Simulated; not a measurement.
A structure of ZrS2 on SnS2 (SnS2 octahedral (1T); ZrS2 octahedral (1T); with S of the lower layer towards S of the upper; layers strained to one cell) off equilibrium:

```
CELL_PARAMETERS angstrom
      3.66429     0.00000     0.00000
     -1.83214     3.17337     0.00000
      0.00000     0.00000    26.96000
ATOMIC_POSITIONS crystal
  S  0.66667 0.33333 0.33383
  Sn 0.00000 0.00000 0.38872
  S  0.33333 0.66667 0.44362
  S  0.33333 0.66667 0.55861
  Zr 0.00000 0.00000 0.61239
  S  0.66667 0.33333 0.66617
```

Computed with PBE (plane waves to 420 eV, PAW). Spin–orbit coupling is left out. Its k-point mesh 9×9×1, Fermi–Dirac width 0.01 eV. A dipole correction is on.

Question: What forces act on the atoms (eV/Å, in the order given)?

Answer: 
```json
[
 {"atom": "S1", "Fx": "0.000", "Fy": "0.000", "Fz": "-0.145"},
 {"atom": "Sn2", "Fx": "0.000", "Fy": "0.000", "Fz": "-0.119"},
 {"atom": "S3", "Fx": "0.000", "Fy": "0.000", "Fz": "-0.161"},
 {"atom": "S4", "Fx": "0.000", "Fy": "0.000", "Fz": "0.268"},
 {"atom": "Zr5", "Fx": "0.000", "Fy": "0.000", "Fz": "0.078"},
 {"atom": "S6", "Fx": "0.000", "Fy": "0.000", "Fz": "0.079"}
]
```
